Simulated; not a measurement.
Take SiO$_{2}$ (space group C222_1, No. 20; a = 4.994 Å, b = 8.838 Å, c = 8.330 Å) as the base.

Method: plane-wave PAW DFT at the PBEsol level (unnamed code 420 eV), without spin-orbit coupling.

Before the change:

| Item | Result |
|---|---|
| Electron mass | 0.55 mₑ (at Γ) |
| Band gap | 5.59 eV |
| Density | 2.17 g/cm³ |

The change: a hydrostatic pressure of 5 GPa.

**Question.** How does this affect the electron mass, band gap and density?

**Answer.** The electron mass goes from 0.55 mₑ (at Γ) to 0.50 mₑ along a, 0.49 mₑ along b, 0.51 mₑ along c (at Γ); the band gap goes up by 0.21 eV (5.59 eV → 5.80 eV); the density goes up by 0.46 g/cm³, from 2.17 g/cm³ to 2.63 g/cm³.

Load acts through the strain it causes; cell and atoms are relaxed under it. Effective masses come from finite differences of ±0.01 Å⁻¹. Whether these cells are dynamically stable was not tested. Competing high-pressure phases were not computed. The base started in P2_1 and relaxed to C222_1 at this level.
